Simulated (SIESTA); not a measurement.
SIESTA run on a (110) slab of V (cut from a parent of space group no. 229; 3 atoms in the cell): self-consistent single point.

Computed with GGA PBE, numerical atomic orbitals DZP, PseudoDojo PBE standard norm-conserving potentials (rewritten from UPF to PSML) (SIESTA 5.4.2).

```
V
1.0
    2.61094     0.00000     0.00000
   -3.48125     2.46162     0.00000
    0.00000     0.00000    18.26360
V
3
Cartesian
 -2.61094   1.84621   7.00000
 -0.87031   0.61540   9.13180
 -2.61094   1.84621  11.26360
```

Reference input (self-consistent single point, DFT, GGA PBE, numerical atomic orbitals DZP, PseudoDojo PBE standard norm-conserving potentials (rewritten from UPF to PSML)): XC.functional = GGA; XC.authors = PBE; potentials = PseudoDojo PBE standard; PAO.BasisSize = DZP; PAO.EnergyShift = 0.005 Ry; MeshCutoff = 300 Ry; kgrid.MonkhorstPack = 10 10 1; OccupationFunction = MP; OccupationMPOrder = 0; ElectronicTemperature = 100 meV; MaxSCFIterations = 150; SCF.Mixer.Method = Pulay. This run's input differs from it in these lines:

```diff
@@ -28,4 +28,4 @@
 %block kgrid.MonkhorstPack
-   10   0   0  0.0
-    0  10   0  0.0
+   56   0   0  0.0
+    0  56   0  0.0
     0   0   1  0.0
```

Log, with long lists cut:

```
        iscf     Eharris(eV)        E_KS(eV)     FreeEng(eV)     dDmax    Ef(eV) dHmax(eV)
   scf:    1    -5958.188952    -6008.935958    -6008.961007  1.368247 -5.571919 22.803262
   scf:    2    -5525.109980    -5878.204834    -5878.234642  1.408299 -4.209925 97.714126
   scf:    3    -6016.306673    -6021.272806    -6021.298208  0.932375 -5.316729  3.253053
   scf:    4    -6021.832730    -6021.891850    -6021.917050  0.172026 -5.374212  1.741954
   scf:    5    -6021.792412    -6021.917579    -6021.942478  0.035563 -5.380286  1.394811
   [... 8 lines left out ...]
   scf:   14    -6021.947503    -6021.947499    -6021.972567  0.000336 -5.370017  0.005420
   scf:   15    -6021.947500    -6021.947500    -6021.972568  0.000059 -5.369574  0.002610
   scf:   16    -6021.947499    -6021.947500    -6021.972568  0.000051 -5.370196  0.001829
   scf:   17    -6021.947500    -6021.947500    -6021.972568  0.000033 -5.370773  0.000714
SCF Convergence by DM+H criterion
max |DM_out - DM_in|         :     0.0000327558
max |H_out - H_in|      (eV) :     0.0007140438
SCF cycle converged after 17 iterations

Using DM_out to compute the final energy and forces

siesta: E_KS(eV) =            -6021.9475

siesta: E_KS - E_eggbox =     -6021.9475

siesta: Atomic forces (eV/Ang):
     1   -0.000000    0.000000    0.614463
     2   -0.000000   -0.000000    0.000004
     3    0.000000   -0.000000   -0.614467
   Tot    0.000000   -0.000000    0.000000
   Max    0.614467
   Res    0.289662    sqrt( Sum f_i^2 / 3N )
   Max    0.614467    constrained

Stress tensor Voigt[x,y,z,yz,xz,xy] (kbar):       62.65       55.76       35.81        0.00       -0.00       -9.30
(Free)E + p*V (eV/cell)    -6025.7388
Target enthalpy (eV/cell)    -6021.9726

   [... lines left out ...]
siesta: FreeEng =     -6021.972568
   [... lines left out ...]

siesta: Cell volume =        117.382386 Ang**3

siesta: Pressure (static):
siesta:                Solid            Molecule  Units
siesta:          -0.00034945         -0.00026842  Ry/Bohr**3
siesta:          -0.03208525         -0.02464565  eV/Ang**3
siesta:         -51.40623566        -39.48667805  kBar

siesta: Electric dipole (a.u.)  =    0.000000    0.000000    0.000003
siesta: Electric dipole (Debye) =    0.000000    0.000000    0.000008
```

The run converged in 17 iterations. Against the reference run the free energy rises by 1.0 meV/atom and the largest force moves little (0.609 to 0.614 eV/Å).

The starting cell has typed, rounded lattice constants, without a prior relaxation at this level. The slab is cut from that crystal, and its faces are unrelaxed. Its lattice was rescaled by up to half a per cent. Spin polarisation is off. Values carry the incompleteness of an atom-centred basis.

Cost on one core of a shared machine: roughly 2 min.
